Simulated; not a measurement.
**C49 TiSi2 (0 1 0) on Si0.75Ge0.25, ordered (0 0 1), P on 2 of 4 substrate sites at each interface (film strained to the substrate, started from cuts of the bulks and a machine-learned relaxation; slabs Ge8Si32P4 and Ti20Si40, which can lie off the formulas)**

A periodic stack without vacuum, C49 TiSi2 (0 1 0) on Si0.75Ge0.25, ordered (0 0 1), P on 2 of 4 substrate sites at each interface (film strained to the substrate, started from cuts of the bulks and a machine-learned relaxation; slabs Ge8Si32P4 and Ti20Si40, which can lie off the formulas): substrate slab Ge8Si32P4, film Ti20Si40, surface cells [[-1, 1], [-1, -1]] and [[1, 2], [-2, 1]], film strained by -2.2 and -1.4 %, outermost planes GeSi/GeSi and Si/Si as cut, which need not be the usual terminations and can put a slab off its formula.

The start was prepared with a machine-learned potential, and the result is one local minimum, with the in-plane cell held and forces under 0.04 eV/Å; the film can end far from its bulk form.

The numbers are results of PBE (plane waves to 420 eV, PAW), not measurements. Spin–orbit coupling is left out; the runs are not spin-polarised; PBE gaps are too small against experiment. Its k-point mesh 4×4×1, Fermi–Dirac width 0.05 eV.

interface area: 61.2 Å²
period: 29.45 Å
heights between the nearest atoms of the two slabs at the two interfaces: 1.21 and 1.32 Å
Si–Si contacts across the interfaces within 1.22 times the sum of covalent radii: 8, mean 2.45 Å
Si–Ti contacts across the interfaces within 1.22 times the sum of covalent radii: 5, mean 2.77 Å
P–Si contacts across the interfaces within 1.22 times the sum of covalent radii: 4, mean 2.27 Å
P–Ti contacts across the interfaces within 1.22 times the sum of covalent radii: 4, mean 2.68 Å
hole barrier (PBE): 0.32 eV
electron barrier (PBE): 0.06 eV

```xyz
104
Lattice="7.8239 0.0006 0.0966 0.0014 7.8230 -0.1451 0.0385 1.0852 29.4393" Properties=species:S:1:pos:R:3 pbc="T T T"
Ge     3.7705     3.4068     3.6158
Ge    -0.1374     7.3018     3.4399
Si     3.7679     7.3171     3.5700
Si    -0.1447     3.4115     3.6700
P      6.1563     1.4080     1.1087
P      1.4602     5.3011     0.9705
Si     2.3811     1.4682     0.9495
Si     5.2172     5.2476     0.9081
Si     5.6708     7.2845     2.1583
Si     1.7499     3.3943     2.2669
Si     1.9084     7.2874     2.1036
Si     5.8219     3.3749     2.3116
Ge     3.7019     3.4568     9.1450
Ge    -0.2060     7.4283     9.0546
Si     3.7072     7.4488     9.1071
Si    -0.2250     3.5131     9.0913
Si     3.6681     1.4539     5.0426
Si    -0.1480     5.3958     4.9524
Si     3.8354     5.4106     4.9769
Si    -0.1680     1.4572     4.9908
Ge     5.6576     1.4899     6.4257
Ge     1.8288     5.4181     6.3405
Si     1.7374     1.4847     6.4112
Si     5.7185     5.4311     6.4091
Si     5.6487     7.3964     7.7452
Si     1.7301     3.4493     7.7446
Si     1.7959     7.4209     7.6992
Si     5.6951     3.4843     7.7784
P      3.6676     3.6842    14.5826
P     -0.3171     7.0160    14.3081
Si     3.5681     7.6847    14.5596
Si    -0.1529     4.2243    14.6725
Si     3.6633     1.5542    10.6676
Si    -0.2812     5.4550    10.4544
Si     3.7203     5.4893    10.4251
Si    -0.1959     1.6301    10.5287
Ge     5.6816     1.6420    12.0414
Ge     1.7477     5.4603    11.7592
Si     1.6629     1.6103    11.9974
Si     5.5686     5.5107    11.8867
Si     5.5581     7.4596    13.2535
Si     1.7329     3.6184    13.3259
Si     1.6596     7.4161    13.1270
Si     5.6655     3.6644    13.3890
Ti     3.8810     8.2948    27.7806
Ti     6.9357     2.0561    28.0435
Ti     2.3205     3.5918    27.9156
Ti     5.4402     5.1800    27.9264
Ti     0.8236     6.7192    27.8802
Ti     4.7101     2.7552    23.9245
Ti     7.8411     4.3129    23.9626
Ti     3.1497     5.8670    23.8493
Ti     6.2892     7.4448    23.8742
Ti     1.5706     1.1772    23.9292
Si     3.9411     8.2117    23.2386
Si     7.0651     1.9584    23.3830
Si     2.3630     3.5137    23.3025
Si     5.5069     5.0872    23.3172
Si     0.8101     6.6420    23.2297
Si     4.4862     2.7616    29.0881
Si     7.7866     4.3973    28.5007
Si     3.2316     6.0381    28.9935
Si     6.2702     7.5027    28.4814
Si     1.4794     9.1156    28.3919
Si     3.1091     2.0076    25.9757
Si     6.2394     3.5643    25.9899
Si     1.5683     5.1327    25.9028
Si     4.7009     6.6910    25.9108
Si     7.8182     8.2618    25.9263
Si     5.4613     9.0444    25.8604
Si     0.7614     2.7861    25.9429
Si     3.9048     4.3495    25.9430
Si     7.0467     5.9126    25.9634
Si     2.3495     7.4759    25.8498
Ti     3.1744     1.9117    21.1322
Ti     6.3124     3.4879    21.1147
Ti     1.6105     5.0413    21.0186
Ti     4.7566     6.6015    21.0493
Ti     7.8805     8.1660    21.0473
Ti     5.5823     1.0452    17.2010
Ti     0.8884     2.6164    17.0444
Ti     3.9844     4.1706    17.0743
Ti     7.1465     5.7750    16.9600
Ti     2.4841     7.3381    17.0082
Si     3.2990     1.8563    15.9717
Si     6.3329     3.3449    16.5098
Si     1.7110     4.9925    16.4497
Si     4.7555     6.4993    16.3418
Si     7.9423     8.1194    16.3116
Si     5.5235     1.1412    21.7511
Si     0.8210     2.7104    21.6604
Si     3.9543     4.2729    21.6847
Si     7.0906     5.8343    21.6942
Si     2.3953     7.3934    21.6067
Si     3.9876     8.1321    18.9811
Si     7.1229     1.8803    19.1255
Si     2.4264     3.4321    19.0446
Si     5.5531     5.0083    19.0374
Si     0.8573     6.5647    18.9464
Si     4.7696     2.6460    19.1006
Si     7.9041     4.2207    19.0599
Si     3.2076     5.7896    19.0229
Si     6.3302     7.3527    19.0205
Si     1.6443     1.0997    19.0717
```
